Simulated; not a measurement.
Worked example: self-consistent single point of a (001) slab of VBr2 (cut from a parent of space group no. 164; 6 atoms in the cell) in the unnamed code.

Method of the run: PBEsol, default PAW files made with PBE (plane waves; the unnamed code).

```
CELL_PARAMETERS angstrom
      3.83503     0.00000     0.00000
     -1.91752     3.32123     0.00000
      0.00000     0.00000    23.37282
ATOMIC_POSITIONS crystal
  V  0.00000 0.00000 0.36240
  Br 0.33333 0.66667 0.42531
  Br 0.66667 0.33333 0.29949
  V  0.00000 0.00000 0.63760
  Br 0.33333 0.66667 0.70051
  Br 0.66667 0.33333 0.57469
```
Moments meant for the start (each program seeds them in its own way; μB, in the order of the atoms V Br Br V Br Br): 2.0 0.0 0.0 2.0 0.0 0.0.

Reference input (self-consistent single point, DFT, PBEsol, plane waves, default PAW files made with PBE): basis.ecutwfc = 420 eV; kpoints.mp_grid.grid = 5 5 1; hamiltonian.xc = pbesol; hamiltonian.pseudopotentials = {kind: paw} (the program's default PAW files); magnetization.spin_polarized = true; scf.occupations.method = fermi_dirac; scf.occupations.width = 0.05 eV. This run's input differs from it in these lines:

Unnamed-code input:
```diff
@@ -14,3 +14,3 @@
 basis:
-  ecutwfc: 420.0 eV
+  ecutwfc: 355.0 eV
 kpoints:
```

Log, with long lists cut:

```
SCF iter   1: F=—  HF=-16719.887450 eV  |F-HF|=—  |Δ(HF+E_count)|=         —  Δρ=3.55e-2 (↑3.55e-2 ↓1.85e-2)  dr2=1.48e0  dr2_m=1.77e0  M=6.000 μB ∫|m|=6.226 μB  β_m=0.30  ethr=2.71e-3  ⟨swp⟩=1.0  Hψ=2269  notcnv=0
Mixer restart at iter 1: flushing history
all-band conjugate gradients solve this SCF's bands
preconditioner: auto → Resta (q_TF=auto, 2.053 Å⁻¹)
   [... lines left out ...]
SCF iter   8: F=—  HF=-16720.974699 eV  |F-HF|=—  |Δ(HF+E_count)|=   1.04e-6  Δρ=2.97e-6 (↑2.97e-6 ↓2.36e-6)  dr2=2.60e-7  dr2_m=2.36e-9  M=6.000 μB ∫|m|=6.365 μB  β_m=0.88  ethr=6.30e-9  ⟨swp⟩=2.0  Hψ=512  notcnv=0  defer=3
SCF iter   9: F=-16720.974699 eV  HF=-16720.974699 eV  |F-HF|=3.43e-8  |Δ(HF+E_count)|=   7.79e-8  Δρ=2.20e-6 (↑2.20e-6 ↓1.22e-6)  dr2=5.47e-8  dr2_m=1.22e-9  M=6.000 μB ∫|m|=6.365 μB  ethr=1.85e-10  ⟨swp⟩=7.9  Hψ=1558  notcnv=0
SCF 1 converged in 9 iterations: F = -16720.974699 eV  dr2 = 5.47e-8
Magnetization: 6.0000 μB (30.0000 up, 24.0000 down)
Absolute magnetization: 6.3643 μB (∫|ρ↑−ρ↓|, with the PAW one-centre terms)
Spin contamination: 0.0424 ħ² per cell (⟨S²⟩ above its minimum at these occupations)
Per-site moments (μB) at R_I (Å): [(2.563981687916346, 1.0963848970104793), (-0.02714583963131085, 1.0963956223577618), (-0.026709436304426935, 1.0963848970104793), (2.563981687916347, 1.0963848970104793), (-0.026709436304427188, [...]
Free energy (F): -16720.974699 eV
Internal energy: -16720.974671 eV  (E = F + TS)
E sigma→0 (E₀):  -16720.974685 eV
Entropy (-TS):   -0.000028 eV (-0.005 meV/atom)
Fermi energy:    1.722261 eV
--- Forces (eV/Å), atoms counted from 1 ---
  atom   1  V     -0.00000000     0.00000000     0.00480622
   [... lines left out ...]
  atom   6  Br     0.00000000    -0.00000000     0.47399527
--- Stress (GPa, compression-positive) ---
       -1.668282       0.000000       0.000000
       -0.000000      -1.668282       0.000000
       -0.000000       0.000000      -1.508926
  P = ⅓ Tr σ = -1.6152 GPa (-16.152 kbar)
  The stress holds the Pulay correction. Without it, at fixed plane waves, as pw.x and ABINIT print it: P = -1.7981 GPa
```

The run converged in 9 iterations. 

The starting cell comes from a database of computed structures (which also holds hypothetical and non-ambient phases and stackings), without a prior relaxation at this level. The slab is cut from that crystal, and its faces are unrelaxed. Its lattice was rescaled by up to half a per cent. The magnetic order is ferromagnetic, as reached from the typed start; others were not searched systematically. VBr2 is an antiferromagnet within its layers, an order that this cell, with one V atom per layer, cannot hold. The cutoff lies below the one recommended for these files.

These are the values that this program gave, and no reference: magnetic slabs can end in a higher state.
